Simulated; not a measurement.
# Alloy series in ZnTe

The reference is ZnTe in the zinc blende structure (space group F-43m, No. 216; a = 6.113 Å).

The other end (x = 1) is CdTe in the zinc blende structure (space group F-43m, No. 216): 35.25 Å³/atom, gap 1.17 eV.

Cd replaces a fraction x of Zn; each row is one arrangement (x, atoms in the cell, starting space group or random), fully relaxed.

Level of theory: DFT with r2SCAN, PAW potentials and a 500 eV plane-wave cutoff, spin-orbit coupling left out.

Candidates:
(a) x(Cd) = 0.333, 6 atoms, P3m1
(b) x(Cd) = 0.25, 8 atoms, R3m
(c) x(Cd) = 0.25, 8 atoms, Cm

For the base:

| Property | Result |
|---|---|
| Band gap | 1.79 eV |

Order them by band gap, lowest first.

(a) x(Cd) = 0.333, 6 atoms, P3m1 (1.34 eV), (b) x(Cd) = 0.25, 8 atoms, R3m (1.40 eV), (c) x(Cd) = 0.25, 8 atoms, Cm (1.49 eV)

These are small ordered cells, not random alloys; other orderings at the same x differ. Spin-orbit coupling, missing from the scalar runs, can matter with Te. Whether these cells are dynamically stable was not tested.
